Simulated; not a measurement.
**A computed series for Sb: element substitutions**

Take Sb in the A7 type structure (space group R-3m, No. 166; a = 4.328 Å, c = 11.344 Å (hexagonal axes)) as the base.

Each row replaces one element on all its sites; cell and atoms are relaxed.

Computed with r2SCAN+rVV10 (plane waves to 500 eV, PAW, scalar-relativistic without spin-orbit coupling).

Question: Two of these change the space group of the base. Which?
(A) Sb → B
(B) Sb → In
(C) Sb → Rh
(D) Sb → P

Answer: B and C, Sb → In and Sb → Rh. Computed: Sb → In: Pm-3m (No. 221, within a tolerance of 0.01 Å); Sb → B: R-3m (No. 166); Sb → P: R-3m (No. 166); Sb → Rh: Pm-3m (No. 221)

Swap products start from the parent's structure and symmetry; they can be hypothetical, and stability was not tested. Run without spin polarisation: Rh.

The program is a code for electronic structure.
